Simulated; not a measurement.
Li2O, point defects

Base system: an 18-atom supercell of Li$_{2}$O in the anti-fluorite structure (space group Fm-3m, No. 225; a = 4.580 Å) at its relaxed geometry.

One neutral defect a cell, atoms relaxed at fixed cell.

Calculations: plane-wave PAW DFT at the PBEsol level (unnamed code 420 eV), no spin-orbit coupling.

```csv
case,largest displacement of a host atom from its site in the perfect cell,pressure,gap of the supercell
perfect supercell,–,0.0 GPa,4.88 eV
"Ca on a Li site, symmetric start",0.67 Å,15.6 GPa,0.29 eV
"S on a O site, symmetric start",0.19 Å,11.5 GPa,4.02 eV
"C on a O site, symmetric start",0.10 Å,5.3 GPa,0.15 eV
"Li interstitial (started 1.98 Å from the nearest host atom), symmetric start",0.15 Å,5.2 GPa,zero
Li vacancy,…,…,zero
```

**Question.** What belongs in the blanks?

**Answer.** 
- Li vacancy, largest displacement of a host atom from its site in the perfect cell: 0.26 Å
- Li vacancy, pressure: -0.3 GPa

The magnetic state is the one reached from the starting moments; the real material's order can differ, and small cells can't hold many antiferromagnetic ones. In so small a cell the defect repeats every few ångströms: this is an ordered compound, not a dilute defect. The mesh was chosen for an insulator and is coarse for the gapless cases. Defects with a symmetric start kept the site's symmetry and may sit on a saddle; the others started slightly shaken. Starting moments died away, wholly or in part, for Ca on a Li site, S on a O site and Li interstitial (started 1.98 Å from the nearest host atom); another magnetic solution may exist. In a cell that keeps a moment, the gap may join edges of opposite spin (a spin-flip gap); the perfect supercell and S on a O site have no moments.
